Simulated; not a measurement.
Consider HfO2 (space group P4_2/nmc, No. 137; a = 3.6048 Å, c = 5.2650 Å). Axes: x, y, z lie along a, b, c of the conventional cell.

Method: PBE (PAW, no SOC), earlier PAW set.

Strains are applied to the cell and any free atomic positions relax; under biaxial strain the out-of-plane vector relaxes too.

One change was made to it. Results:

```tsv
quantity	base	after
band gap	4.67 eV	4.64 eV
smallest direct gap	4.73 eV	4.66 eV
```

Problem. Name the change that was made.
A) uniaxial strain ε_zz = −2.61 %
B) tensor shear ε_xy = −0.91 %
C) isotropic strain +1.49 %
D) uniaxial strain ε_xx = +2.79 %
E) biaxial strain −2.42 %, plane normal [001], relaxed out of plane

Solution. B, tensor shear ε_xy = −0.91 %. For comparison, the band gap in the other runs: uniaxial strain ε_zz = −2.61 % gives 4.50 eV; biaxial strain −2.42 %, plane normal [001], relaxed out of plane gives 4.69 eV; isotropic strain +1.49 % gives 4.57 eV; uniaxial strain ε_xx = +2.79 % gives 4.49 eV.

Spin-orbit coupling, missing from the scalar runs, can matter with Hf. Stability against distortions was not tested. This is not the structure that HfO2 has at room temperature and ambient pressure.
